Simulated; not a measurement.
Starting structure for a constructed model of the (111) surface of fcc Pt, (√3x√3)R30° layer of I, one a cell, on the site that continues the host's stacking (bottom of the slab: a bare face, its two planes held).

```xyz
19
Lattice="4.2108 2.4311 0.0000 -4.2108 2.4311 0.0000 0.0000 0.0000 30.0000" Properties=species:S:1:pos:R:3 pbc="T T T"
Pt    -2.8072     1.6207     8.0855
Pt     0.0000     1.6207     8.0855
Pt     2.8072     1.6207     8.0855
Pt    -1.4036     0.8104    10.3776
Pt     1.4036     0.8104    10.3776
Pt     0.0000     3.2415    10.3776
Pt     0.0000     0.0000    12.6697
Pt    -1.4036     2.4311    12.6697
Pt     1.4036     2.4311    12.6697
Pt    -2.8072     1.6207    14.9618
Pt     0.0000     1.6207    14.9618
Pt     2.8072     1.6207    14.9618
Pt    -1.4036     0.8104    17.2538
Pt     1.4036     0.8104    17.2538
Pt     0.0000     3.2415    17.2538
Pt     0.0000     0.0000    19.5459
Pt    -1.4036     2.4311    19.5459
Pt     1.4036     2.4311    19.5459
I     -2.8072     1.6207    21.9145
```

Calculation: PBE (plane waves to 420 eV, PAW).

Set-up: 19 atoms, 13.8 Å thick at the start; mesh 9x9x1; 0.1 eV smearing; dipole correction on; 6 atoms held, the rest relaxed; held to the start's symmetry, so lower structures may exist; no spin, no spin-orbit, no U. Held atoms (counted from 1): 1, 2, 3, 4, 5, 6.

Q: Which atoms move most when this structure relaxes, how far, and what energy is gained?

A: the energy falls by 0.11 eV. It is one candidate, not shown to be the stable structure of the face. Moves over a fifth of the largest (Å, atoms counted from 1):

| atom | Δx | Δy | Δz |
|---|---|---|---|
| I19 | 0.00 | 0.00 | -0.19 |
| Pt16 | -0.05 | 0.03 | 0.00 |
| Pt17 | 0.05 | 0.03 | 0.00 |
| Pt18 | 0.00 | -0.05 | 0.00 |

Path of the relaxation:

```json
[
 {"step": "1", "E − E_final (eV)": "0.110", "largest force component (eV/Å)": "0.695"},
 {"step": "2", "E − E_final (eV)": "0.010", "largest force component (eV/Å)": "0.190"},
 {"step": "3", "E − E_final (eV)": "0.003", "largest force component (eV/Å)": "0.153"},
 {"step": "4", "E − E_final (eV)": "0.000", "largest force component (eV/Å)": "0.006"},
 {"step": "5", "E − E_final (eV)": "0.000", "largest force component (eV/Å)": "0.006"}
]
```
